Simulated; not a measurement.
Take Ir in the fcc (Cu type) structure (space group Fm-3m, No. 225; a = 3.872 Å; relaxed with 0.1 eV smearing) as the base. Axes: x, y, z lie along the cube axes.

Level of theory: PBE, without spin-orbit coupling.

One thing is altered: the cell is compressed by 1.00 % along z with no lateral relaxation, atoms relaxed at fixed cell.

Predict the stress tensor and what it implies for the stiffness.

Stress of the strained cell less that of the base (GPa, compression positive):
```
    2.4     0.0     0.0
    0.0     2.4     0.0
    0.0     0.0     6.0
```

Then −Δσ_ii/ε with ε = -0.0100 gives relaxed-ion elastic constants: C33 ≈ 602 GPa, C13 ≈ 238 GPa and C23 ≈ 238 GPa.

Stability against distortions was not tested. The final runs are not spin-polarised.
